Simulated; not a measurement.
TaS₂ (R3m, No. 160, 3 atoms in the cell; start mp-10014; a measured phase of this formula has another space group) was calculated with r²SCAN0 (PAW).

The input as run:

Input:
```yaml
crystal:
  lattice:
    - [1.6461630675, 0.9504126901, 6.1433825455]
    - [-1.6461630675, 0.9504126901, 6.1433825455]
    - [0.0, -1.9008253803, 6.1433825455]
  atoms:
    - { symbol: Ta, position: [0.8332851088, 0.8332851088, 0.8332851088] }
    - { symbol: S, position: [0.4151888905, 0.4151888905, 0.4151888905] }
    - { symbol: S, position: [0.5845300007, 0.5845300007, 0.5845300007] }
basis:
  ecutwfc: 520
  ecutrho_ratio: 4
  xc_grid: 3
kpoints:
  mp_grid: { grid: [8, 8, 8] }
hamiltonian:
  xc: r2scan0
  dispersion: none
  pseudopotentials: { paw: { folder: ./paw }, kind: paw }
scf:
  occupations: { method: fermi_dirac, width: 0.01 }
  convergence: { dr2_threshold: 0.0000000003 }
output:
  forces: true
  stress: true
  eigenvalues: true
```

Question: How many irreducible k-points, plane waves at Γ does the program set up, and what pressure does the run end with?

Answer: 65 irreducible k-points, 1547 plane waves at Γ; P = 1.34 GPa, so the stress is compressive on average. It is 2.5 GPa in the plane of the layers but −1.0 GPa across them, where a layered crystal is soft, so P alone doesn't tell whether the volume would grow or shrink on relaxation.

Excerpt of the program's output:

```
WARN output.stress: scf.exx.energy_threshold = 1e-6 eV is looser than the 3e-8 eV advised for a stress under a hybrid functional (1e-8 eV for each atom of the …
Crystal: 3 atoms, lattice volume = 57.669 Å³
Basis set: ecut = 520 eV, 1547 PW (Γ), FFT grids on a1−a3, a2−a3, a3, exchange–correlation on 75×75×144 points (27 copies of the dense FFT grid, shifted against one another)
Bands: 17, of which v1, the nominal top of the filled ones, is band 13 counted from 1 (12 counted from 0)
Symmetry: 6 space group operations
Space group: R3m (ITA 160), of the structure as read, at distance tolerance 3.9e-5 Å
k-points: 65 of 512 (time reversal used)
Initial density: superposition of atomic densities (chi_scale 0.1, normalization cell, long waves kept (reshape's long-wave potential 0.11 eV rms))
Functional: x = r2scan, c = r2scan; τ floored in thin density (d = 2e-4 eV/Å³), warm-up for x = 0.75 r2scan + 0.25 exact, c = r2scan; τ floored in thin density (d = 2e-4 eV/Å³)
SCF iter   1: F=—  HF=-11761.547002 eV  |F-HF|=—  |Δ(HF+E_count)|=         —  Δρ=5.84e-2  dr2=8.10e0  dr2_τ=1.57e-1
SCF iter   2: F=—  HF=-11760.635389 eV  |F-HF|=—  |Δ(HF+E_count)|=   9.12e-1  Δρ=3.04e-2  dr2=1.81e0  dr2_τ=6.62e-2
  ...
SCF 1 converged in 11 iterations: F = -11760.340604 eV  dr2 = 2.55e-10
Crystal: 3 atoms, lattice volume = 57.669 Å³
Initial density: handed on by an earlier stage of this run
Functional: x = 0.75 r2scan + 0.25 exact, c = r2scan; τ floored in thin density (d = 2e-4 eV/Å³)
SCF 2 converged in 9 iterations: F = -11755.480591 eV  dr2 = 4.47e-11
Crystal: 3 atoms, lattice volume = 57.669 Å³
SCF 3 converged in 7 iterations: F = -11755.487609 eV  dr2 = 4.73e-11
Crystal: 3 atoms, lattice volume = 57.669 Å³
SCF 4 converged in 7 iterations: F = -11755.489291 eV  dr2 = 4.53e-11
Crystal: 3 atoms, lattice volume = 57.669 Å³
SCF 5 converged in 7 iterations: F = -11755.493679 eV  dr2 = 2.62e-11
Crystal: 3 atoms, lattice volume = 57.669 Å³
Crystal: 3 atoms, lattice volume = 57.669 Å³
SCF iter  10: F=—  HF=-11755.496091 eV  |F-HF|=—  |Δ(HF+E_count)|=   1.83e-9  Δρ=1.19e-6  dr2=7.84e-10  dr2_τ=2.18e-11
SCF iter  11: F=-11755.496091 eV  HF=-11755.496091 eV  |F-HF|=1.16e-10  |Δ(HF+E_count)|=  9.09e-11  Δρ=4.45e-7  dr2=1.80e-10  dr2_τ=8.05e-12
SCF 7 converged in 11 iterations: F = -11755.496091 eV  dr2 = 1.80e-10
Free energy (F): -11755.496091 eV
Internal energy: -11755.495792 eV  (E = F + TS)
E sigma→0 (E₀):  -11755.495942 eV
Fermi energy:    9.365447 eV
--- Forces (eV/Å), atoms counted from 1 ---
  atom   1  Ta     0.00000000     0.00000000    -0.00090481
  atom   2  S      0.00000000    -0.00000000     0.32193178
  atom   3  S      0.00000000     0.00000000    -0.32103893
--- Stress (GPa, compression-positive) ---
        2.519068       0.000000       0.000000
        0.000000       2.519068       0.000000
        0.000000       0.000000      -1.013808
  P = ⅓ Tr σ = 1.3414 GPa (13.414 kbar)
```

The PAW data were made under PBE.

Note: cell and atoms aren't relaxed at this level (largest force component 0.32 eV/Å, pressure 1.3 GPa). Note: the cell has widely spaced layers and the level no dispersion term, so their spacing and the moduli can rest on weak binding.

Cost on a shared machine: roughly 15 core-minutes.

A start named mp-… is a Materials Project structure, which need not be a measured phase.
